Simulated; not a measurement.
```yaml
crystal:
  lattice:
    - [6.65977, 0.00000, 0.00000]
    - [0.00000, 6.30568, 0.00000]
    - [0.00000, 0.00000, 17.62279]
  atoms:
    - { symbol: Zn, position: [0.99206, 0.99327, 0.00058] }
    - { symbol: S, position: [0.00148, 0.36318, 0.00521] }
    - { symbol: Zn, position: [0.67461, 0.49327, 0.00058] }
    - { symbol: S, position: [0.66519, 0.86318, 0.00521] }
    - { symbol: Zn, position: [0.49206, 0.99327, 0.11134] }
    - { symbol: S, position: [0.50148, 0.36318, 0.10671] }
    - { symbol: Zn, position: [0.17461, 0.49327, 0.11134] }
    - { symbol: S, position: [0.16519, 0.86318, 0.10671] }
    - { symbol: Cd, position: [0.99804, 0.99060, 0.22832] }
    - { symbol: S, position: [0.03619, 0.39025, 0.22812] }
    - { symbol: Cd, position: [0.66863, 0.49060, 0.22832] }
    - { symbol: S, position: [0.63047, 0.89025, 0.22812] }
    - { symbol: Cd, position: [0.49147, 0.99278, 0.35880] }
    - { symbol: S, position: [0.54127, 0.39008, 0.36020] }
    - { symbol: Cd, position: [0.17520, 0.49278, 0.35880] }
    - { symbol: S, position: [0.12540, 0.89008, 0.36020] }
    - { symbol: Cd, position: [0.98988, 0.99360, 0.49083] }
    - { symbol: S, position: [0.04258, 0.39025, 0.49024] }
    - { symbol: Cd, position: [0.67679, 0.49360, 0.49083] }
    - { symbol: S, position: [0.62408, 0.89025, 0.49024] }
    - { symbol: Cd, position: [0.48988, 0.99360, 0.62109] }
    - { symbol: S, position: [0.54258, 0.39025, 0.62168] }
    - { symbol: Cd, position: [0.17679, 0.49360, 0.62109] }
    - { symbol: S, position: [0.12408, 0.89025, 0.62168] }
    - { symbol: Cd, position: [0.99147, 0.99278, 0.75311] }
    - { symbol: S, position: [0.04127, 0.39008, 0.75172] }
    - { symbol: Cd, position: [0.67520, 0.49278, 0.75311] }
    - { symbol: S, position: [0.62540, 0.89008, 0.75172] }
    - { symbol: Cd, position: [0.49804, 0.99060, 0.88360] }
    - { symbol: S, position: [0.53619, 0.39025, 0.88380] }
    - { symbol: Cd, position: [0.16863, 0.49060, 0.88360] }
    - { symbol: S, position: [0.13047, 0.89025, 0.88380] }
```

Level of theory: PBE (plane waves to 420 eV, PAW). Scalar-relativistic, without spin–orbit coupling; PBE gaps are too small against experiment. Its k-point mesh 4×4×2, Fermi–Dirac width 0.01 eV.

Question: This cell holds two materials in layers. Name them, and give its gap.

Answer: A (11-20) superlattice of 2 layers of ZnS and 6 of CdS (both in the wurtzite type), in-plane lattice that of ZnS; the cell holds Zn4S16Cd12 (ZnS held in this type, which need not be the stable form).
```
Item                                                                                             Result
----------------------------------------------------------------------  -------------------------------
strain of bulk CdS held on this lattice, in plane and along the normal  -8.37 and -7.66 %, then +9.95 %
PBE gap of the superlattice over the mesh and listed points off it                              1.28 eV
```
